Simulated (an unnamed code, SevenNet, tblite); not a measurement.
## Tetragonal perovskite PbTiO3, lattice parameter a

Reference value: 3.88 Å (measured, 0 K, extrapolated to 0 K; as tabulated in Zhang et al. (2017), arXiv:1702.04817).

```tsv
level (code)	value (Å)	difference (%)
GFN1-xTB (tblite)	3.750	-3.35
SevenNet-0	3.837	-1.11
LDA (unnamed code)	3.855	-0.64
PBE+SOC (unnamed code)	3.840	-1.03
PBEsol+SOC (unnamed code)	3.849	-0.80
r²SCAN (unnamed code)	3.843	-0.95
HSE06 (unnamed code)	3.808	-1.86
```

Closest of the levels: LDA (-0.64 %). Among them GFN1-xTB (-3.35 %) misses by most. All 7 levels lie below the reference.

The measured value isn't corrected to a static lattice, so vibrations enter the comparison.  Density-functional levels without +SOC have no spin–orbit coupling. GFN1-xTB: the method was fitted mainly to molecules. GFN1-xTB: the run uses a supercell at the zone centre in place of a k mesh. The small misses in a hide large differences in the polar axis c: 4.06 Å with LDA, 4.33 Å with PBEsol+SOC, 4.48 Å with r²SCAN, 4.68 Å with HSE06 and 4.80 Å with PBE+SOC. PBE is known to stretch this ferroelectric far too much along c (supertetragonality), and SevenNet-0, trained on PBE data, does the same (4.84 Å). Cutoffs and k meshes differ between the levels. The unnamed code's density-functional and Hartree–Fock values are scalar-relativistic unless marked +SOC, with PAW data made under PBE.

Machine-learned potentials (SevenNet-0) are trained on DFT data: a solid inside that data is no test of them.

Differences are worked out from the printed values.

The unnamed code is a quantum-chemistry and plane-wave program.
